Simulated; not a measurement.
## SrTe: response to strain

Consider SrTe in the rock salt structure (space group Fm-3m, No. 225; a = 6.607 Å). Axes: x, y, z lie along the cube axes.

Strains are applied to the cell and any free atomic positions relax; under biaxial strain the out-of-plane vector relaxes too.

Calculations: Kohn–Sham DFT with the PBEsol functional, run with PAW and 420 eV plane waves, scalar-relativistic without spin-orbit coupling.

Candidates:
(a) biaxial strain +2.08 %, plane normal [111], relaxed out of plane
(b) biaxial strain +1.25 %, plane normal [111], relaxed out of plane
(c) biaxial strain −1.67 %, plane normal [111], relaxed out of plane
(d) biaxial strain −2.50 %, plane normal [111], relaxed out of plane
(e) biaxial strain +2.50 %, plane normal [111], relaxed out of plane

### Question
Order them by out-of-plane strain, lowest first.

### Answer
(e) biaxial strain +2.50 %, plane normal [111], relaxed out of plane (-2.36 %), (a) biaxial strain +2.08 %, plane normal [111], relaxed out of plane (-1.96 %), (b) biaxial strain +1.25 %, plane normal [111], relaxed out of plane (-1.17 %), (c) biaxial strain −1.67 %, plane normal [111], relaxed out of plane (+1.55 %), (d) biaxial strain −2.50 %, plane normal [111], relaxed out of plane (+2.30 %)

No phonon test of stability was made.
